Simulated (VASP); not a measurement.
## SrCl2: stress against strain

SrCl2 (fluorite, Fm-3m, 29.066 Å³/atom and stress up to 0.07 GPa in the relaxed cell, cube axes along x, y and z) under an equal strain ε along x and y, with z held. PBE in VASP (plane waves, PAW), 480 eV, 8×8×8 Γ-centred mesh, Gaussian smearing 0.05 eV; ions are relaxed, or left where forces stay under 0.02 eV/Å, within the symmetry of each cell. Stress is positive for a compressed cell.

Here s stands for strain and y for stress xx.

| strain (%) | stress xx (GPa) |
|---|---|
| -1.50 | 1.44 |
| -1.00 | 0.96 |
| -0.50 | 0.51 |
| 0.00 | 0.07 |
| 0.50 | -0.34 |
| 1.00 | -0.74 |
| 1.50 | -1.12 |
| 3.00 | ? |

The 7 complete rows are fitted with a straight line, y against s. Means: s 0, y 0.111. About the means, the sum of products is -5.9650 and the sum of squares of s is 7.0000; the slope is their ratio. Least squares gives y = 0.111 - 0.8521·s. Residuals (row less fit): 0.051, -0.003, -0.027, -0.041, -0.025, 0.001, 0.047; standard error 0.040 (degrees of freedom: 5). The slope gives the elastic constants C11 + C12 = 85 ± 1 GPa (± standard error of the fit, which holds the terms cut off).

### Question
What does the fit predict for y at s = 3.00, and how far is the calculated value from it?

### Answer
y = 0.111 - 0.8521 × 3.0 = -2.445 GPa. The calculation gives -2.15 GPa, 0.295 GPa above the prediction (8.2 % of the range of y in the table, with this calculated value included). The row lies outside the fitted rows, so this is an extrapolation. From the scatter of the fitted rows alone, a prediction at this place has a standard error of 0.062 GPa, so the miss is 4.8 times that.

A polynomial of degree 2 through the 12 other runs of the series gives -2.13 there, so most of the miss is curvature that the fit leaves out. Rows are the converged runs of the series near zero and its far end, less any whose ions stayed unrelaxed beside relaxed ones; series whose fitted rows scatter by over a few per cent of the range, as at a crossing or softening among them, aren't shown in this form. Most that stay on the fit to the last digits aren't either.
